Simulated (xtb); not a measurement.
xtb 6.7.1, GFN2-xTB: Sc(NH2)(MeCp)2 (C[c-]1cccc1.C[c-]1cccc1.[NH2][Sc+2]), 30 atoms. The geometry is a generated start, not checked to be a minimum at this level.

| Item | Value |
|---|---|
| method | GFN2-xTB |
| --acc | 1 (default) |
| --etemp (K) | 300 (default) |
| detailed input (--input) | none: ANC optimiser, Lindh (1995) Hessian, microcycle=20, maxdispl=1.0, hlow=0.01 (default) |
| basis functions | 78 |
| valence electrons | 72 |

```xyz
30

Sc     0.5619    -0.1124     0.0492
N      2.4487     0.1906     0.5093
H      3.2485    -0.4200     0.3230
H      2.8587     1.0338     0.9150
C      0.6177     1.9236     3.0441
C     -0.0589     1.6435     1.7301
C     -1.1748     0.7927     1.5317
C     -1.6323     0.9664     0.2030
C     -0.7713     1.8822    -0.4402
C      0.1918     2.3083     0.5071
H      1.0690     2.9135     3.0240
H      1.4003     1.1955     3.2675
H     -0.1111     1.8914     3.8534
H     -1.7139     0.2794     2.3179
H     -2.5668     0.5917    -0.1939
H     -0.9443     2.3425    -1.4050
H      0.8989     3.1155     0.3681
C     -1.5907    -0.9014    -2.7558
C     -0.6069    -1.4132    -1.7360
C     -0.9327    -2.0269    -0.5056
C      0.2492    -2.5555     0.0606
C      1.3118    -2.2873    -0.8313
C      0.7904    -1.5538    -1.9257
H     -1.3820    -1.3470    -3.7296
H     -1.5477     0.1846    -2.8711
H     -2.6043    -1.1746    -2.4656
H     -1.9355    -2.2121    -0.1421
H      0.2959    -3.2230     0.9102
H      2.3113    -2.6949    -0.7674
H      1.3190    -1.3334    -2.8449
```

Charge 0 and multiplicity 1 are set for this test and not shown to be the ground state.

The structure is relaxed from this start with --opt LEVEL for the levels crude, sloppy, loose, lax, normal, tight, vtight, extreme, once each. Up to the end of the extreme run atoms move by at most 1.2 Å along an axis.

**Question.** What is the loosest level that ends within 20 meV of the extreme run, and how many cycles does it take?

**Answer.** normal: 40 cycles against 580, ending 7.6 meV above.

| level | cycles | energy above the extreme run (meV) | gradient norm (eV/Å) |
|---|---|---|---|
| crude | 1 | 34 | 0.19 |
| sloppy | 1 | 34 | 0.19 |
| loose | 1 | 34 | 0.19 |
| lax | 4 | 32 | 0.079 |
| normal | 40 | 7.6 | 0.042 |
| tight | 52 | 6.5 | 0.0087 |
| vtight | 68 | 6.2 | 0.0047 |
| extreme | 580 | — | 0.0030 |
